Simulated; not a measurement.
The reference is Si (space group I4_132, No. 214; a = 6.3974 Å; a hypothetical phase, not in the database extracts checked; relaxed with 0.1 eV smearing). Axes: x, y, z lie along the cube axes.

The values are results of DFT with PBEsol, PAW potentials and a 420 eV plane-wave cutoff, no SOC, not measurements.

A first run, uniaxial strain ε_zz = +1.28 %, gives secant values C11 ≈ 41 GPa and C12 ≈ 46 GPa from its stress. A second run applies isotropic strain +1.50 %.

### Question
What does linear elasticity predict for the bulk modulus −ΔP/(ΔV/V₀) in the second run, and what does the run give?

### Answer
Linear elasticity: (C11 + 2 C12)/3 = 44 GPa. The run gives 40 GPa; any difference comes from nonlinear terms at these strains and numerical noise.

C11 below C12 breaks the Born stability criterion for cubic crystals: by these secant values the phase is elastically unstable against a tetragonal distortion, and the cubic symmetry holds it in place. No phonon test was made.
